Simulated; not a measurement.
Subject: the energy of the reaction between neutral defects in MgO (rock salt, Fm-3m). Reaction: cell B → cell A + Mg (hcp). Negative: the products are lower in energy.

Cell A: a supercell of 64 sites of MgO (rock salt, Fm-3m) with B on a Mg site (6 O at 2.10 Å); an odd number of electrons; spin state with PBE: net moment 1.0 μB a cell, k-point mesh 3×3×3.
```xyz
64
Lattice="8.5087 0.0000 0.0000 0.0000 8.5087 0.0000 0.0000 0.0000 8.5087" Properties=species:S:1:pos:R:3 pbc="T T T"
Mg     0.0000     0.0000     0.0000
Mg     0.0000     2.1296     2.1296
Mg     2.1296     0.0000     2.1296
Mg     2.1296     2.1296     0.0000
O      2.1284     0.0000     0.0000
O      2.1308     2.1308     2.1308
O      0.0000     0.0000     2.1284
O      0.0000     2.1284     0.0000
Mg     0.0000     0.0000     4.2544
Mg     0.0000     2.1296     6.3791
Mg     2.1296     0.0000     6.3791
Mg     2.1444     2.1444     4.2544
O      2.1343     0.0000     4.2544
O      2.1308     2.1308     6.3780
O      0.0000     0.0000     6.3803
O      0.0000     2.1343     4.2544
Mg     0.0000     4.2544     0.0000
Mg     0.0000     6.3791     2.1296
Mg     2.1444     4.2544     2.1444
Mg     2.1296     6.3791     0.0000
O      2.1343     4.2544     0.0000
O      2.1308     6.3780     2.1308
O      0.0000     4.2544     2.1343
O      0.0000     6.3803     0.0000
Mg     0.0000     4.2544     4.2544
Mg     0.0000     6.3791     6.3791
Mg     2.1444     4.2544     6.3644
Mg     2.1444     6.3644     4.2544
O      2.1511     4.2544     4.2544
O      2.1308     6.3780     6.3780
O      0.0000     4.2544     6.3744
O      0.0000     6.3744     4.2544
Mg     4.2544     0.0000     0.0000
Mg     4.2544     2.1444     2.1444
Mg     6.3791     0.0000     2.1296
Mg     6.3791     2.1296     0.0000
O      6.3803     0.0000     0.0000
O      6.3780     2.1308     2.1308
O      4.2544     0.0000     2.1343
O      4.2544     2.1343     0.0000
Mg     4.2544     0.0000     4.2544
Mg     4.2544     2.1444     6.3644
Mg     6.3791     0.0000     6.3791
Mg     6.3644     2.1444     4.2544
O      6.3744     0.0000     4.2544
O      6.3780     2.1308     6.3780
O      4.2544     0.0000     6.3744
O      4.2544     2.1511     4.2544
Mg     4.2544     4.2544     0.0000
Mg     4.2544     6.3644     2.1444
Mg     6.3644     4.2544     2.1444
Mg     6.3791     6.3791     0.0000
O      6.3744     4.2544     0.0000
O      6.3780     6.3780     2.1308
O      4.2544     4.2544     2.1511
O      4.2544     6.3744     0.0000
B      4.2544     4.2544     4.2544
Mg     4.2544     6.3644     6.3644
Mg     6.3644     4.2544     6.3644
Mg     6.3644     6.3644     4.2544
O      6.3576     4.2544     4.2544
O      6.3780     6.3780     6.3780
O      4.2544     4.2544     6.3576
O      4.2544     6.3576     4.2544
```

Cell B: a supercell of 64 sites of MgO (rock salt, Fm-3m) with B off the lattice sites (1 O at 1.28 Å); an odd number of electrons; spin state with PBE: net moment 1.0 μB a cell, k-point mesh 3×3×3.
```yaml
crystal:
  lattice:
    - [8.50872, 0.00000, 0.00000]
    - [0.00000, 8.50872, 0.00000]
    - [0.00000, 0.00000, 8.50872]
  atoms:
    - { symbol: Mg, position: [0.99572, 0.99607, 0.99596] }
    - { symbol: Mg, position: [0.97408, 0.24586, 0.24579] }
    - { symbol: Mg, position: [0.24503, 0.97850, 0.23805] }
    - { symbol: Mg, position: [0.24508, 0.23826, 0.97853] }
    - { symbol: O, position: [0.24572, 0.98771, 0.98759] }
    - { symbol: O, position: [0.32153, 0.31369, 0.31330] }
    - { symbol: O, position: [0.99112, 0.99120, 0.24595] }
    - { symbol: O, position: [0.99121, 0.24608, 0.99118] }
    - { symbol: Mg, position: [0.99655, 0.99825, 0.49573] }
    - { symbol: Mg, position: [0.99189, 0.24775, 0.74808] }
    - { symbol: Mg, position: [0.24669, 0.99238, 0.74558] }
    - { symbol: Mg, position: [0.24389, 0.25001, 0.51959] }
    - { symbol: O, position: [0.24678, 0.00083, 0.49499] }
    - { symbol: O, position: [0.24652, 0.24701, 0.74883] }
    - { symbol: O, position: [0.99665, 0.99699, 0.74597] }
    - { symbol: O, position: [0.99450, 0.24879, 0.50209] }
    - { symbol: Mg, position: [0.99654, 0.49586, 0.99813] }
    - { symbol: Mg, position: [0.99186, 0.74817, 0.24762] }
    - { symbol: Mg, position: [0.24387, 0.51974, 0.24976] }
    - { symbol: Mg, position: [0.24667, 0.74570, 0.99222] }
    - { symbol: O, position: [0.24677, 0.49511, 0.00067] }
    - { symbol: O, position: [0.24648, 0.74891, 0.24687] }
    - { symbol: O, position: [0.99448, 0.50219, 0.24865] }
    - { symbol: O, position: [0.99665, 0.74610, 0.99684] }
    - { symbol: Mg, position: [0.99702, 0.49976, 0.49961] }
    - { symbol: Mg, position: [0.99569, 0.74743, 0.74731] }
    - { symbol: Mg, position: [0.24697, 0.50209, 0.74986] }
    - { symbol: Mg, position: [0.24699, 0.74997, 0.50198] }
    - { symbol: O, position: [0.24286, 0.50964, 0.50956] }
    - { symbol: O, position: [0.24672, 0.74805, 0.74793] }
    - { symbol: O, position: [0.99649, 0.49816, 0.74959] }
    - { symbol: O, position: [0.99649, 0.74971, 0.49804] }
    - { symbol: Mg, position: [0.49647, 0.99544, 0.99532] }
    - { symbol: Mg, position: [0.51916, 0.24163, 0.24153] }
    - { symbol: Mg, position: [0.74733, 0.99224, 0.24733] }
    - { symbol: Mg, position: [0.74734, 0.24744, 0.99216] }
    - { symbol: O, position: [0.74616, 0.99679, 0.99666] }
    - { symbol: O, position: [0.74666, 0.24724, 0.24710] }
    - { symbol: O, position: [0.49926, 0.99637, 0.24683] }
    - { symbol: O, position: [0.49922, 0.24694, 0.99629] }
    - { symbol: Mg, position: [0.49804, 0.00022, 0.49848] }
    - { symbol: Mg, position: [0.50223, 0.24797, 0.74942] }
    - { symbol: Mg, position: [0.74691, 0.99636, 0.74680] }
    - { symbol: Mg, position: [0.74750, 0.24836, 0.50388] }
    - { symbol: O, position: [0.74804, 0.99737, 0.49739] }
    - { symbol: O, position: [0.74817, 0.24758, 0.74968] }
    - { symbol: O, position: [0.49687, 0.99655, 0.74801] }
    - { symbol: O, position: [0.50928, 0.24477, 0.51183] }
    - { symbol: Mg, position: [0.49807, 0.49863, 0.00009] }
    - { symbol: Mg, position: [0.50226, 0.74955, 0.24787] }
    - { symbol: Mg, position: [0.74751, 0.50399, 0.24822] }
    - { symbol: Mg, position: [0.74693, 0.74694, 0.99624] }
    - { symbol: O, position: [0.74805, 0.49749, 0.99723] }
    - { symbol: O, position: [0.74818, 0.74977, 0.24745] }
    - { symbol: O, position: [0.50937, 0.51204, 0.24463] }
    - { symbol: O, position: [0.49685, 0.74812, 0.99640] }
    - { symbol: Mg, position: [0.49579, 0.49565, 0.49551] }
    - { symbol: Mg, position: [0.49797, 0.74717, 0.74704] }
    - { symbol: Mg, position: [0.74666, 0.49901, 0.74815] }
    - { symbol: Mg, position: [0.74665, 0.74829, 0.49889] }
    - { symbol: O, position: [0.74806, 0.49904, 0.49893] }
    - { symbol: O, position: [0.74694, 0.74777, 0.74765] }
    - { symbol: O, position: [0.49691, 0.49840, 0.74992] }
    - { symbol: O, position: [0.49690, 0.75003, 0.49828] }
    - { symbol: B, position: [0.22281, 0.23268, 0.23289] }
```

Reference: Mg (hcp, P6₃/mmc), 2 atoms in the cell, k-point mesh 24×24×12 on the run's own vectors. Conventional cell: a = 3.195 Å, b = 3.195 Å, c = 5.196 Å, α = 90.00°, β = 90.00°, γ = 120.00°.

Computed with an electronic-structure code (plane waves, PAW), its PAW set soft_1, cutoff 420 eV. The structures are at rest with PBE, within the held lattices; other levels are single points on them. HSE06 runs on coarser k-point meshes, mended by the PBE difference between the two meshes. Some cells are metallic or hold partly filled levels, where a hybrid on a coarse mesh is less sure. Neutral cells; Fermi-Dirac smearing of at most 0.10 eV in the solids, energies taken to zero width. The lattices are those relaxed with PBE, so at other levels the solids can be strained, which adds to the spread. Larger cells are relaxed from a start prepared with the learned potential CHGNet, on a coarser mesh till forces fall under 0.03 eV/Å, which some starts already meet. A dispersion term (D3(BJ), or D4 for r2SCAN) was computed beside these levels and is taken off wherever the name lacks it. Space groups of crystals are read within 0.01 Å. Nuclei at rest; no vibrational terms. Cells are local rest points, mostly with their start's symmetry. Spin states are those reached from the starting moments, not proven ground states. No correction for cell size. Cell A has symmetry Pm-3m within 0.02 Å and got no random move, so less symmetric positions, which may lie lower, weren't tried.

Task: Give the value at the level PBE.

Result: 0.17 eV, for cell B → cell A + Mg (hcp).

Task: How does the value move with the functional?

Result: 
| Level | value (eV) | less PBE |
|---|---|---|
| HSE06 | 1.14 | 0.97 |

The levels shown span 0.97 eV, from PBE (0.17) to HSE06 (1.14).

The program is a quantum-chemistry and plane-wave code.
